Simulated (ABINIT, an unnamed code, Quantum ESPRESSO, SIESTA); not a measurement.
# YN (Fm-3m, 2 atoms in the cell) computed with different codes at matched settings

Self-consistent single point.

```xyz
2
Lattice="0.0000 2.4917 2.4917 2.4917 0.0000 2.4917 2.4917 2.4917 0.0000" Properties=species:S:1:pos:R:3 pbc="T T T"
Y      0.0000     0.0000     0.0000
N      2.4917     2.4917     2.4917
```

Shared settings, as the unnamed code writes them: kpoints.mp_grid.grid = 3 3 3; scf.occupations.method = gaussian; scf.occupations.width = 0.272 eV. Potentials and cutoffs stand in the table.

| code | model | pressure (GPa) | cutoff |
|---|---|---|---|
| ABINIT | PBE, norm-conserving pseudopotentials (PseudoDojo nc-sr-05 PBE standard) | -5.42 | 42 Ha |
| Quantum ESPRESSO | PBE, PseudoDojo standard norm-conserving (PBE) pseudopotentials | -5.42 | 85 Ry |
| SIESTA | GGA PBE, numerical atomic orbitals DZP, PseudoDojo PBE standard norm-conserving potentials (rewritten from UPF to PSML) | -4.15 | grid 350 Ry |
| unnamed code | PBE, default PAW files | -5.66 | default |

The spread over the programs that give each value: pressure within 1.51 GPa.

SIESTA uses small atom-centred bases, whose incompleteness enters pressures, forces and empty levels differently from a plane-wave cutoff. The unnamed code's pressure is given at a fixed set of plane waves, as the other plane-wave codes print theirs; with its correction for the finite basis it is -5.40 GPa (the shift of 0.27 GPa shows how far the cutoff is from converged). In the pressure, SIESTA (by 1.27) lies more than 1 GPa from the median of the plane-wave programs.

On the base mesh (6 6 6) the same programs gave: the unnamed code pressure -6.99 GPa; Quantum ESPRESSO pressure -6.73 GPa; ABINIT pressure -6.74 GPa; SIESTA pressure -5.48 GPa, gap on the mesh 0.160 eV.

The values differ from the base mesh's, so the mesh still matters here: the table compares the programs at equal settings.

The starting cell comes from a database of computed structures (which also holds hypothetical and non-ambient phases and stackings), without a prior relaxation at this level. Its lattice was rescaled by a random factor within 2.5 % of one.

Left out of this page: GPAW, Elk and FLEUR (not drawn, or without a comparable value); CP2K (on another mesh).

Keys are those of the unnamed code.
